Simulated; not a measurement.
Base system: Si in the diamond structure (space group Fd-3m, No. 227; a = 5.444 Å). Axes: x, y, z lie along the cube axes.

Calculations: r2SCAN, no spin-orbit coupling.

Base values:

| Quantity | Result |
|---|---|
| Valley order | a point along ⟨100⟩, about 1.0 Å⁻¹ from Γ 0.78 eV; L along ⟨111⟩ 1.84 eV |
| Shortest interatomic distance | 2.357 Å |

Perturbation: the cell is stretched by 2.50 % along z with no lateral relaxation, atoms relaxed at fixed cell.

**Question.** What does the calculation give for the valley order after the change?

**Answer.** The valley order (the lowest conduction-band minima on the path, energy above the VBM, named in the base's zone) changes from a point along ⟨100⟩, about 1.0 Å⁻¹ from Γ 0.78 eV; L along ⟨111⟩ 1.84 eV to a point along [100], about 0.9 Å⁻¹ from Γ 0.68 eV; a point along [001], about 1.0 Å⁻¹ from Γ 0.91 eV; L along [1-11] 1.66 eV. The valley positions are those of the sampled k-points, and the shift from 1.0 to 0.9 Å⁻¹ is a single step of that sampling, so it doesn't show that the valley moves.

**Question.** Predict the new shortest interatomic distance.

**Answer.** The shortest interatomic distance rises by 0.020 Å to 2.377 Å.

The levels and masses belong to the bands next to the band gap. The cells carry an imposed strain or load. Whether these cells are dynamically stable was not tested.
